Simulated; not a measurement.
# TiPt3: response to strain

The parent structure is TiPt₃ in the Cu3Au type structure (space group Pm-3m, No. 221; a = 3.9482 Å; relaxed with 0.1 eV smearing). Axes: x, y, z lie along the cube axes.

Strains are applied to the cell and any free atomic positions relax; under biaxial strain the out-of-plane vector relaxes too.

Computed with PBE, PAW, 420 eV (without spin-orbit coupling).

| biaxial strain, plane normal [111], relaxed out of plane (%) | out-of-plane strain (%) |
|---|---|
| 0 | 0.00 |
| 0.5 | -0.35 |
| 1 | -0.70 |
| 1.5 | -1.05 |
| 2 | ? |
| 2.5 | -1.74 |

Problem. Fit ε⊥ = −νε + γε² (strains in %) to the rows shown and predict the withheld row.

Solution. Least squares on the printed values gives ν = 0.70 (the biaxial Poisson response) and γ = 0.003 (largest residual 0.00 %); this predicts -1.40 %, and the run gives -1.39 %, in agreement.

No phonon test of stability was made. All final runs are without spin polarisation.
